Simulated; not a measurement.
Consider the energy of one form of PtC over another. The value is E(A) − E(B), in meV per atom.

A: PtC (rock salt, Fm-3m), 2 atoms in the cell; this is a structure built by hand that this text hasn't matched to a measured one, k-point mesh 14×14×14 on the run's own vectors.
```xyz
2
Lattice="0.0000 2.2328 2.2328 2.2328 0.0000 2.2328 2.2328 2.2328 0.0000" Properties=species:S:1:pos:R:3 pbc="T T T"
C      0.0000     0.0000     0.0000
Pt     2.2328     2.2328     2.2328
```

B: PtC (zinc blende, F-43m), 2 atoms in the cell; this is a structure built by hand that this text hasn't matched to a measured one, k-point mesh 12×12×12 on the run's own vectors.
```
CELL_PARAMETERS angstrom
      0.00000     2.35902     2.35902
      2.35902     0.00000     2.35902
      2.35902     2.35902     0.00000
ATOMIC_POSITIONS crystal
  Pt 0.00000 0.00000 0.00000
  C  0.25000 0.25000 0.25000
```

Plane-wave PAW calculations with the program, its PAW set soft_1, cutoff 420 eV. The structures are at rest with PBE. Neutral cells; Fermi-Dirac smearing of at most 0.05 eV in the solids, energies taken to zero width. A dispersion term (D3(BJ), or D4 for r2SCAN) was computed beside these levels and is taken off wherever the name lacks it. No zero-point or thermal terms. Spin-orbit coupling is left out. No phonons were computed, so the higher form may be unstable once its symmetry is let go.

Task: Estimate the value that PBE returns for this input.

Result: 576 meV/atom for A less B, so PtC (zinc blende, F-43m) (B) lies lower.
